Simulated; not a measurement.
Band-edge transport in semiconductors and insulators: ZnTe (F-43m) under several functionals (unnamed code with spin-orbit coupling). The PBE cell:

```
CELL_PARAMETERS angstrom
      0.00000     3.08960     3.08960
      3.08960     0.00000     3.08960
      3.08960     3.08960     0.00000
ATOMIC_POSITIONS crystal
  Zn 0.50000 0.50000 0.50000
  Te 0.25000 0.25000 0.25000
```

```tsv
Functional	cell relaxed with	volume (Å³/atom)	band gap	electron conductivity mass	hole conductivity mass	Seebeck coefficient, n-type 1e19 cm⁻³
PBE	PBE	29.49	0.80 eV	0.080 mₑ	0.51 mₑ	-54 μV/K
PBEsol	PBEsol	27.90	0.95 eV	0.086 mₑ	0.46 mₑ	-57 μV/K
r2SCAN	r2SCAN	28.58	1.52 eV	0.117 mₑ	0.48 mₑ	-73 μV/K
HSE06	PBEsol	27.90	[?]	[?]	[?]	[?]
```

Given the cheaper levels, estimate the HSE06 row.


- HSE06, band gap: 2.05 eV
- HSE06, electron conductivity mass: 0.126 mₑ
- HSE06, hole conductivity mass: 0.45 mₑ
- HSE06, Seebeck coefficient, n-type 1e19 cm⁻³: -78 μV/K

For the band gap, PBE gives 0.80 eV and HSE06 2.05 eV: PBE lies 61 % below.

The PBE and HSE06 rows stand on cells whose volumes differ by 5.7 %, so the difference holds the effect of the cell as well as that of the functional.

Masses are for dilute carriers at 300 K, harmonic means over directions unless an axis is named. Seebeck coefficients are for the stated density at 300 K, with one relaxation time for all states and whether or not that doping can be reached.
